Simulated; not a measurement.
Levels about the gap of amorphous Si20P2O45 (67 atoms in a cell of 939 Å³, 2.375 g/cm³; zone centre alone, so wide bands show as single levels with stretches between that a denser mesh fills), at the geometry that PBE relaxed, where it gives -0.4 GPa on a denser mesh. The participation number counts the atoms over which a state spreads; weights are charges in smoothed Voronoi cells. The levels come from a single point, so bond lengths are those of that geometry. Method of the levels: PBE, scalar-relativistic without spin-orbit coupling. Sampling: the zone centre alone; Fermi-Dirac width 0.02 eV; no spin polarisation. At PBE the levels at the filled edge of the gap are localised (band-tail or defect states), and the nearest spread-out levels lie 5.4 eV apart at the zone centre.

A CHGNet melt-quench gave the starting glass, which DFT then relaxed. O atoms were pushed apart under 1.9 Å during the dynamics, to hinder bonds among them. The hot cell started wider than the set density and was brought back towards it in steps. It is the lowest in DFT energy of 2 quenches. It is a model cell: composition and starting density were chosen by hand, and all elements were melted together. No dispersion term was used. Its density ended at the set value of 2.375 g/cm³. The quench (nominally 280 K/ps over its main leg) was far faster than any real one, so the model tends to hold more defects than a real film. A cell of this size samples the disorder only roughly. The volume was held where the preparation left it, at a PBE pressure of -0.4 GPa (tension). Stress components on the final sampling reach 0.7 GPa.

```tsv
E - E(highest filled), eV	filling	participation number	largest on	weight O	weight Si	weight P
-0.77	filled	16.2	O, 2 neighbours	0.96	0.04	0.00
-0.71	filled	17.1	O, 2 neighbours	0.96	0.03	0.00
-0.58	filled	8.4	O, 2 neighbours	0.96	0.03	0.00
-0.39	filled	2.5	O, 1 neighbours	0.94	0.01	0.05
-0.26	filled	2.2	O, 1 neighbours	0.94	0.01	0.05
-0.12	filled	2.2	O, 1 neighbours	0.94	0.01	0.05
0.00	filled	2.3	O, 1 neighbours	0.94	0.02	0.04
4.64	empty	59.9	O, 2 neighbours	0.68	0.28	0.03
6.19	empty	38.9	P, 4 neighbours	0.57	0.33	0.10
6.33	empty	25.3	Si, 4 neighbours	0.57	0.39	0.03
6.55	empty	45.7	Si, 4 neighbours	0.61	0.35	0.04
6.64	empty	44.6	O, 2 neighbours	0.65	0.32	0.03
```

Most localised among these is the filled level at -0.12 eV, on a O atom, which has 1 neighbours (P 1.47 Å).
